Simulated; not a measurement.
Bond-angle distributions (per cent of the angles at each element, bins of 10°) of a relaxed model of amorphous In₁₀Ga₁₀Zn₅O₃₅ at 6.08 g/cm³. Method: PBE, scalar-relativistic without spin-orbit coupling (plane waves to 420 eV, PAW).

Preparation: random packing, a CHGNet melt and quench, and a DFT relaxation. O atoms were pushed apart under 1.9 Å during the dynamics, to hinder bonds among them. The hot cell started wider than the set density and was brought back towards it in steps. It is the lowest in DFT energy of 2 quenches. It is a model cell: composition and starting density were chosen by hand, and all elements were melted together. No dispersion term was used. A short ab initio anneal came between quench and relaxation. Its density started from a set value of 6.08 and ended at 6.08 g/cm³. The simulated quench (nominally 420 K/ps over its main leg) is rapid and tends to freeze in more defects than a deposited or slowly cooled glass has. A cell of this size samples the disorder only roughly. The volume was held where the preparation left it and the shape relaxed, at a PBE pressure of 1.7 GPa. Stress components on the final sampling reach 1.7 GPa.

Cut-offs for bonds: In-In 3.12 Å, In-Ga 2.90 Å, In-Zn 2.90 Å, In-O 2.70 Å, Ga-Ga 2.68 Å, Ga-Zn 2.68 Å, Ga-O 2.46 Å, Zn-Zn 2.68 Å, Zn-O 2.26 Å, O-O 1.58 Å. Two cations that share two anions don't count as bonded, nor two that share one unless they lie closer than In-In 3.04 Å, In-Ga 2.82 Å, In-Zn 2.82 Å, Ga-Ga 2.61 Å, Ga-Zn 2.61 Å, Zn-Zn 2.61 Å.

```json
[
 {"angle (°)": "50-60", "at In": "0", "at Ga": "0", "at Zn": "0"},
 {"angle (°)": "60-70", "at In": "1", "at Ga": "0", "at Zn": "0"},
 {"angle (°)": "70-80", "at In": "26", "at Ga": "4", "at Zn": "3"},
 {"angle (°)": "80-90", "at In": "14", "at Ga": "17", "at Zn": "10"},
 {"angle (°)": "90-100", "at In": "18", "at Ga": "25", "at Zn": "10"},
 {"angle (°)": "100-110", "at In": "10", "at Ga": "20", "at Zn": "37"},
 {"angle (°)": "110-120", "at In": "7", "at Ga": "15", "at Zn": "23"},
 {"angle (°)": "120-130", "at In": "3", "at Ga": "6", "at Zn": "7"},
 {"angle (°)": "130-140", "at In": "4", "at Ga": "5", "at Zn": "7"},
 {"angle (°)": "140-150", "at In": "3", "at Ga": "1", "at Zn": "0"},
 {"angle (°)": "150-160", "at In": "3", "at Ga": "2", "at Zn": "0"},
 {"angle (°)": "160-170", "at In": "8", "at Ga": "2", "at Zn": "3"},
 {"angle (°)": "170-180", "at In": "4", "at Ga": "2", "at Zn": "0"}
]
```

They go with these counts of neighbours within the cut-offs, cation contacts included: In mean 5.8, most often 6; Ga mean 4.5, most often 4; Zn mean 4.0, most often 4.
